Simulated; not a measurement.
The (111)B surface of zinc-blende InP, P-terminated, 2x2 with 3 NH2 on 4 top atoms (bottom of the slab: 3 H on 4 bottom sites)

Computed with r2SCAN, at the PBE geometry (plane waves to 500 eV, PAW).

Slab: 44 atoms, 15.3 Å thick at the start with caps and adatoms; k 3x3x1, smearing 0.025 eV, dipole-corrected; single point; no symmetry held, on the structure that PBE left; no spin, no spin-orbit, no U. It is one candidate, not shown to be the stable structure of the face.

* **gap of the slab on its k-mesh**: 1.11 eV
* **highest filled level below the top vacuum level**: 4.06 eV
* **cost**: roughly 9 core-minutes
